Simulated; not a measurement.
For MoTe₂ (P-3m1, No. 164, 12 atoms in the cell: a slab of four MoTe₂ layers with a wide vacuum gap along c, not the bulk crystal; start mp-1030319; a measured phase of this formula has another space group), PBEsol (PAW) gives:

- equilibrium lattice constant a = 3.493 Å
- cohesive energy = 4.53 eV/atom
- band gap = 0.80 eV

**Question.** What does r²SCAN (plane waves, PAW) give for the same quantities?

**Answer.** 
- lattice constant a: 3.563 Å (increases by 2.0 %)
- cohesive energy: 3.69 eV/atom (shrinks by 0.84 eV/atom)
- band gap: 1.07 eV (grows by 0.27 eV)

Changes are worked out from the printed values.

Unless a cell is named, each level is at its own relaxed cell.

Levels without +SOC leave out spin–orbit coupling, which shifts energies and cells of such heavy elements.

Levels without +SOC have no spin–orbit coupling; where heavier elements are present it shifts gaps, mostly down, and can invert bands. Density-functional gaps are differences of (generalised) Kohn–Sham levels.

Caveats: the relaxation could not lower the start's symmetry, so the cell can be a saddle point above a distorted one (PBEsol, r²SCAN). The program's density-functional and Hartree–Fock values are scalar-relativistic unless marked +SOC, with PAW data made under PBE.

A start named mp-… is a Materials Project structure, which need not be a measured phase.
